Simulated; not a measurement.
tetragonal KNbO3 (1 0 1) on silicon (0 0 1) (film strained to the substrate, started from cuts of the bulks and a machine-learned relaxation; metallic at this level, with no gap by band count)

A periodic stack without vacuum, tetragonal KNbO3 (1 0 1) on silicon (0 0 1) (film strained to the substrate, started from cuts of the bulks and a machine-learned relaxation; metallic at this level, with no gap by band count): substrate slab Si36, film K8Nb8O24, surface cells [[-3, 0], [-1, -1]] and [[0, 2], [-1, 0]], film strained by -3.1 and -0.1 %, outermost planes Si/Si and O/KNbO as cut, which need not be the usual terminations and can put a slab off its formula.

The start was prepared with a machine-learned potential, and the result is one local minimum, with the in-plane cell held and forces under 0.04 eV/Å; the film can end far from its bulk form.

Computed with PBE (plane waves to 420 eV, PAW). No spin–orbit coupling; PBE gaps are too small against experiment. Its k-point mesh 2×6×1, Fermi–Dirac width 0.05 eV.

| Property | Value |
|---|---|
| interface area | 44.9 Å² |
| period | 29.18 Å |
| gaps between the outermost planes at the two interfaces | 0.97 and 2.25 Å |
| K–Si contacts across the interfaces within 1.22 times the sum of covalent radii | 10, mean 3.51 Å |
| O–Si contacts across the interfaces within 1.22 times the sum of covalent radii | 4, mean 1.70 Å |
| Nb–Si contacts across the interfaces within 1.22 times the sum of covalent radii | 3, mean 3.03 Å |
| two interfaces | unlike, so that offsets are their mean |
| spin-polarised check at this geometry | falls back to no moment |
| slope of the mean potential energy in the substrate | -3.9 MV/cm × e |

```yaml
crystal:
  lattice:
    - [11.60384, -0.00265, 0.03113]
    - [0.00012, 3.86640, 0.12417]
    - [-2.17980, 0.94579, 29.22036]
  atoms:
    - { symbol: Si, position: [0.69683, 0.19137, 0.08354] }
    - { symbol: Si, position: [0.35138, 0.19168, 0.08320] }
    - { symbol: Si, position: [0.02548, 0.18707, 0.09219] }
    - { symbol: Si, position: [0.51665, 0.21340, 0.04007] }
    - { symbol: Si, position: [0.16899, 0.21323, 0.04070] }
    - { symbol: Si, position: [0.86334, 0.21329, 0.04061] }
    - { symbol: Si, position: [0.87151, 0.64336, 0.18132] }
    - { symbol: Si, position: [0.54073, 0.64477, 0.17852] }
    - { symbol: Si, position: [0.21232, 0.64315, 0.18181] }
    - { symbol: Si, position: [0.70006, 0.66787, 0.13169] }
    - { symbol: Si, position: [0.36482, 0.66804, 0.13155] }
    - { symbol: Si, position: [0.03434, 0.66468, 0.13811] }
    - { symbol: Si, position: [0.72311, 0.09798, 0.27382] }
    - { symbol: Si, position: [0.39419, 0.09739, 0.27494] }
    - { symbol: Si, position: [0.05767, 0.09811, 0.27351] }
    - { symbol: Si, position: [0.54908, 0.12154, 0.22599] }
    - { symbol: Si, position: [0.21953, 0.12037, 0.22837] }
    - { symbol: Si, position: [0.88098, 0.12073, 0.22764] }
    - { symbol: Si, position: [0.90816, 0.55184, 0.36744] }
    - { symbol: Si, position: [0.57819, 0.55149, 0.36824] }
    - { symbol: Si, position: [0.23948, 0.55191, 0.36728] }
    - { symbol: Si, position: [0.73321, 0.57516, 0.32050] }
    - { symbol: Si, position: [0.40178, 0.57437, 0.32199] }
    - { symbol: Si, position: [0.06545, 0.57526, 0.32023] }
    - { symbol: Si, position: [0.76355, 0.00469, 0.46358] }
    - { symbol: Si, position: [0.42440, 0.00832, 0.45718] }
    - { symbol: Si, position: [0.08887, 0.00475, 0.46317] }
    - { symbol: Si, position: [0.58958, 0.02869, 0.41484] }
    - { symbol: Si, position: [0.24482, 0.02900, 0.41408] }
    - { symbol: Si, position: [0.91693, 0.02888, 0.41429] }
    - { symbol: Si, position: [0.94516, 0.44671, 0.56810] }
    - { symbol: Si, position: [0.60810, 0.46018, 0.54586] }
    - { symbol: Si, position: [0.27334, 0.46009, 0.54609] }
    - { symbol: Si, position: [0.78221, 0.48111, 0.51180] }
    - { symbol: Si, position: [0.43286, 0.48579, 0.50359] }
    - { symbol: Si, position: [0.08751, 0.48109, 0.51151] }
    - { symbol: K, position: [0.45698, 0.91267, 0.63647] }
    - { symbol: K, position: [0.96152, 0.90033, 0.66115] }
    - { symbol: Nb, position: [0.19238, 0.40296, 0.65555] }
    - { symbol: Nb, position: [0.72854, 0.40311, 0.65509] }
    - { symbol: O, position: [0.84561, 0.42485, 0.61090] }
    - { symbol: O, position: [0.30093, 0.42977, 0.60170] }
    - { symbol: O, position: [0.71070, 0.90125, 0.65918] }
    - { symbol: O, position: [0.21116, 0.90128, 0.65920] }
    - { symbol: O, position: [0.60045, 0.42984, 0.60148] }
    - { symbol: O, position: [0.05925, 0.42491, 0.61095] }
    - { symbol: K, position: [0.22867, 0.85468, 0.75388] }
    - { symbol: K, position: [0.72724, 0.85480, 0.75358] }
    - { symbol: Nb, position: [0.97774, 0.35326, 0.75694] }
    - { symbol: Nb, position: [0.47689, 0.35925, 0.74505] }
    - { symbol: O, position: [0.59044, 0.37975, 0.70280] }
    - { symbol: O, position: [0.09373, 0.37749, 0.70772] }
    - { symbol: O, position: [0.47768, 0.85292, 0.75726] }
    - { symbol: O, position: [0.97876, 0.85271, 0.75804] }
    - { symbol: O, position: [0.34669, 0.37966, 0.70303] }
    - { symbol: O, position: [0.84585, 0.37756, 0.70754] }
    - { symbol: K, position: [0.99504, 0.80486, 0.85545] }
    - { symbol: K, position: [0.49467, 0.80810, 0.84871] }
    - { symbol: Nb, position: [0.74301, 0.30752, 0.85004] }
    - { symbol: Nb, position: [0.24538, 0.30727, 0.85051] }
    - { symbol: O, position: [0.35521, 0.32859, 0.80676] }
    - { symbol: O, position: [0.86146, 0.32857, 0.80702] }
    - { symbol: O, position: [0.24121, 0.80224, 0.86051] }
    - { symbol: O, position: [0.75156, 0.80300, 0.85901] }
    - { symbol: O, position: [0.11250, 0.32819, 0.80780] }
    - { symbol: O, position: [0.61779, 0.32923, 0.80553] }
    - { symbol: K, position: [0.76326, 0.75549, 0.95562] }
    - { symbol: K, position: [0.26485, 0.75361, 0.95950] }
    - { symbol: Nb, position: [0.51136, 0.26078, 0.94493] }
    - { symbol: Nb, position: [0.01201, 0.25775, 0.95123] }
    - { symbol: O, position: [0.12818, 0.27738, 0.91112] }
    - { symbol: O, position: [0.63440, 0.27922, 0.90719] }
    - { symbol: O, position: [0.01185, 0.75205, 0.96292] }
    - { symbol: O, position: [0.51716, 0.75612, 0.95437] }
    - { symbol: O, position: [0.88202, 0.27803, 0.90983] }
    - { symbol: O, position: [0.37391, 0.27823, 0.90914] }
```
